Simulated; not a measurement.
Base system: MgSe in the rock salt structure (space group Fm-3m, No. 225; a = 5.450 Å). Axes: x, y, z lie along the cube axes.

The values are results of an electronic-structure code, PBEsol, PAW, cutoff 420 eV, no SOC, not measurements.

Before the change:

- Valley order: X along ⟨100⟩ 1.78 eV; Γ 2.50 eV
- Pressure: 0.00 GPa

Now apply this change: uniaxial strain ε_zz = −0.50 %, all other strain components held at zero; the atoms relax in the strained cell.

Q: What happens to the valley order and pressure?

A: The valley order (the lowest conduction-band minima on the path, energy above the VBM, named in the base's zone) changes from X along ⟨100⟩ 1.78 eV; Γ 2.50 eV to X along [001] 1.76 eV; X along [100] 1.78 eV; Γ 2.53 eV; the pressure (mean of the normal stresses, compression positive) goes from zero to 0.33 GPa.

The levels and masses belong to the bands next to the band gap. No phonon test of stability was made.
